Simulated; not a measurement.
The parent structure is Ag₂S in the anti-fluorite structure (space group Fm-3m, No. 225; a = 6.236 Å; a model cell, its experimental status unchecked).

(Cell as relaxed with PBE.)

Levels (PAW, earlier PAW set): PBE (420 eV, scalar-relativistic without spin-orbit coupling); PBEsol (420 eV, spin-orbit coupling left out).

Each level relaxes its own structure.

| quantity | PBE | PBEsol |
|---|---|---|
| volume per atom | 20.21 Å³ | 18.82 Å³ |
| lattice parameter a | 6.236 Å | 6.090 Å |
| band gap | zero | zero |

PBE's volume per atom lies 1.39 Å³ above PBEsol's (7.4 %); PBE's lattice parameter a lies 0.146 Å above PBEsol's (2.4 %); the two agree on the band gap. Neither level is exact; PBEsol is the comparison here, not a measurement.

Stability against distortions was not tested. The final runs are not spin-polarised. This is not the structure that Ag2S has at room temperature and ambient pressure. A zero or small gap of Ag2S can be the functional's error rather than a property of the material.
